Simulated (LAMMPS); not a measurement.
Quenches with several potentials: a melt of Li (bcc), cooled from 680 K to 100 K at 1e+14 K/s, at zero pressure.

Interatomic potentials used:
- MEAM library.meam-Li: classical MD, pair style meam, file library.meam (library.meam-Li) (LAMMPS); Baskes, Phys Rev B, 46, 2727-2742 (1992)
- SNAP Li_Zuo_JPCA2020.quadratic.snap: MD with a machine-learned potential, pair style snap, file Li_Zuo_JPCA2020.quadratic.snap (LAMMPS); Y. Zuo, C. Chen, X, Li, Z. Deng, Y. Chen, J. Behler, G. Csányi, A. V. Shapeev, A. P. Thompson, M. A. Wood, S. P. Ong, "Performance and Cost Assessment of Machine Learning Interatomic Potentials" J. Phys. Chem. A 124, 4, 731-745 (2020)
- SNAP Li_Zuo_JPCA2020.snap: MD with a machine-learned potential, pair style snap, file Li_Zuo_JPCA2020.snap (LAMMPS); Y. Zuo, C. Chen, X, Li, Z. Deng, Y. Chen, J. Behler, G. Csányi, A. V. Shapeev, A. P. Thompson, M. A. Wood, S. P. Ong, "Performance and Cost Assessment of Machine Learning Interatomic Potentials" J. Phys. Chem. A 124, 4, 731-745 (2020)

```
potential                                   state                   density       coordination number                        most common Li-Li-Li angle  energy above the crystal  rough cost (ms per atom and simulated ps)
-----------------------------------  ------------  ------------------------  ------------------------  ------------------------------------------------  ------------------------  -----------------------------------------
MEAM library.meam-Li                        glass  0.484 g/cm³ (one sample)  10.2 (counted to 3.66 Å)  in the 3° bin centred on 58.5° (mean of all 97°)            -0.012 eV/atom                                    3 to 10
SNAP Li_Zuo_JPCA2020.quadratic.snap  crystallised  0.559 g/cm³ (one sample)  14.6 (counted to 4.26 Å)  in the 3° bin centred on 55.5° (mean of all 96°)             0.009 eV/atom                                 100 to 300
SNAP Li_Zuo_JPCA2020.snap            crystallised  0.543 g/cm³ (one sample)  14.0 (counted to 4.26 Å)  in the 3° bin centred on 55.5° (mean of all 96°)             0.000 eV/atom                                 100 to 300
```

Costs are rough: whole-run CPU time with set-up and analysis, from shared machines, in bands a factor of about three wide.

Caution: the potential MEAM library.meam-Li is a first-neighbour MEAM set with a 4 Å cutoff, used here without a parameter file and away from the static properties it was fitted to. Relaxed to 0 K, its glass lies below its bcc crystal in energy, which is a failing of the potential and not a property of lithium.

Caution: with MEAM library.meam-Li the 0 K volume of this crystal is 5 % off the measured one.

Caution: the cell keeps the atom count and shape of the starting crystal, which eases freezing. The two SNAP runs have 128 atoms and the MEAM run 432, so the difference in final state cannot be put down to the potentials alone.

Caution: with SNAP Li_Zuo_JPCA2020.snap the 0 K volume of this crystal is 5 % off the measured one.
